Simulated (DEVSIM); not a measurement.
InP n-p junction from an implanted or diffused profile

Device: InP n-p junction from an implanted or diffused profile, at 300 K.

```csv
layer (left to right),material,thickness (μm),Na (cm⁻³),τn (s),τp (s)
1,InP,120,4.9e14,8.7e-9,8.7e-9
```

Added donor profile: 3.1e16 cm⁻³ × exp(−(x − 0.078 μm)²/(2·(0.17 μm)²)). Left contact: ohmic. Right contact: ohmic. Voltage is applied to the left contact. Recombination: SRH at mid-gap, Auger. Mobility is μmin + (μ − μmin)/(1 + (N/Nref)^α).

This is a model device: material constants are rounded textbook-type values typed into the input, and sizes, dopings and lifetimes were drawn at random. Values at 300 K.

```csv
parameter,InP
gap (eV),1.344
affinity (eV),4.38
permittivity,12.5
Nc (cm⁻³),5.7e17
Nv (cm⁻³),1.1e19
μn (cm²/Vs),5200
μp (cm²/Vs),170
"μn,min",400
"μp,min",10
"Nref,n",3e17
"Nref,p",4.9e17
αn,0.47
αp,0.62
Cn (cm⁶/s),9e-31
Cp (cm⁶/s),9e-31
```

Model (solved in DEVSIM): 1D drift-diffusion, Boltzmann statistics, complete ionisation; no tunnelling, impact ionisation, image-force lowering or self-heating.

| Property | Result |
|---|---|
| Potential step across the device at zero bias | 1.007 V |
| Dark forward voltage at 1 A/cm² | 1.562 V |

Dark reverse current:

```json
[
 {"V (V)": "0.04", "J (A/cm²)": "9.7e-10"},
 {"V (V)": "0.10", "J (A/cm²)": "1.9e-9"},
 {"V (V)": "0.20", "J (A/cm²)": "3.3e-9"},
 {"V (V)": "0.30", "J (A/cm²)": "4.5e-9"},
 {"V (V)": "0.40", "J (A/cm²)": "5.6e-9"},
 {"V (V)": "0.60", "J (A/cm²)": "7.6e-9"},
 {"V (V)": "0.80", "J (A/cm²)": "9.5e-9"},
 {"V (V)": "1.00", "J (A/cm²)": "1.1e-8"},
 {"V (V)": "1.30", "J (A/cm²)": "1.4e-8"},
 {"V (V)": "1.60", "J (A/cm²)": "1.6e-8"},
 {"V (V)": "2.00", "J (A/cm²)": "1.8e-8"}
]
```

Dark forward current:

(V (V), J (A/cm²)): (-0.05, -2.3e-9); (-0.10, -8.2e-9); (-0.20, -6.7e-8); (-0.25, -1.9e-7); (-0.30, -5.1e-7); (-0.35, -1.4e-6); (-0.45, -1.1e-5); (-0.50, -3.3e-5); (-0.55, -0.00010); (-0.65, -0.0013); (-0.70, -0.0054); (-0.75, -0.020); (-0.85, -0.090); (-0.90, -0.14); (-0.95, -0.19); (-1.00, -0.25); (-1.10, -0.36); (-1.15, -0.42); (-1.20, -0.49); (-1.30, -0.62); (-1.35, -0.69); (-1.40, -0.76); (-1.50, -0.91); (-1.55, -0.98); (-1.60, -1.1); (-1.65, -1.1); (-1.75, -1.3); (-1.80, -1.4)
